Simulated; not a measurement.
What two layers a cell, second turned by 180° and not shifted, start P6_3/mmc does to C

Take C (space group P-3m1, No. 164; a = 2.455 Å, c = 24.125 Å; a cell from a computed database, its experimental status unchecked; AB-stacked graphene bilayers, repeated along the Cartesian z axis with wide vacuum between them) as the base.

The change: the bilayers, each counted as one layer, are restacked across the vacuum (two layers a cell, second turned by 180° and not shifted, start P6_3/mmc; a/√3 is a third of the long diagonal of a hexagonal layer's cell, and shifts in brackets are in units of the in-plane vectors) and relaxed.

Calculations: r2SCAN+rVV10, no SOC. Γ-centred 15×15×1 mesh, Fermi–Dirac width 0.05 eV, for the changed cell.

```yaml
volume_per_atom: 31.49 Å³ (base 31.49 Å³)
shortest_interatomic_distance: 1.418 Å (base 1.418 Å)
band_gap: zero (base zero)
```

The vacuum keeps the bilayers from interacting, so their restacking changes nothing here; the volumes include the vacuum. Stability against distortions was not tested. This is not the structure that C has at room temperature and ambient pressure.
